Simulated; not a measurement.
Starting structure for Co on the 1x1 (111) surface of fcc Au (the real clean face reconstructs), one in a 2x2 cell, started at the site 'bridge Au-Au (span 2.9 Å)'.

```xyz
17
Lattice="5.8792 0.0000 0.0000 -2.9396 5.0915 0.0000 0.0000 0.0000 26.5000" Properties=species:S:1:pos:R:3 pbc="T T T"
Au     0.0000     1.6972     9.6496
Au    -1.4698     4.2429     9.6496
Au     2.9396     1.6972     9.6496
Au     1.4698     4.2429     9.6496
Au     1.4698     0.8486    12.0651
Au     0.0000     3.3943    12.0651
Au     4.4094     0.8486    12.0651
Au     2.9396     3.3943    12.0651
Au     0.0000     0.0000    14.4349
Au    -1.4698     2.5458    14.4349
Au     2.9396     0.0000    14.4349
Au     1.4698     2.5458    14.4349
Au     0.0000     1.6972    16.8504
Au    -1.4698     4.2429    16.8504
Au     2.9396     1.6972    16.8504
Au     1.4698     4.2429    16.8504
Co     0.7349     0.4243    19.1104
```

These are PBE (plane waves to 420 eV, PAW) values and carry that method's errors.

Slab: 17 atoms, 7.2 Å thick at the start under the adsorbate (thin: gaps and levels are the slab's own); k 6x6x1, smearing 0.1 eV, dipole-corrected; 8 atoms held, the rest relaxed; start symmetry kept, larger cells not searched; spin-polarised, no spin-orbit, no U, no dispersion correction. Held atoms (counted from 1): 1, 2, 3, 4, 5, 6, 7, 8.

### Question
Which atoms move most when this structure relaxes, how far, and what energy is gained?

### Answer
the energy falls by 0.50 eV. The run ends with a moment of 2.2 μB a cell. At the end it is bonded to 3 Au. In PBE it is, or lies within 0.03 eV of, the lowest of the starts that converged. Moves over a fifth of the largest (Å, atoms counted from 1):

```
atom    Δx    Δy     Δz
----  ----  ----  -----
Co17  0.73  0.42  -0.42
```

Path of the relaxation:

```
step  E − E_final (eV)  largest force component (eV/Å)
----  ----------------  ------------------------------
1                0.500                           1.334
2                0.255                           0.692
4                0.141                           0.345
5                0.090                           0.137
6                0.055                           0.133
7                0.018                           0.124
9                0.001                           0.016
10               0.000                           0.021
```
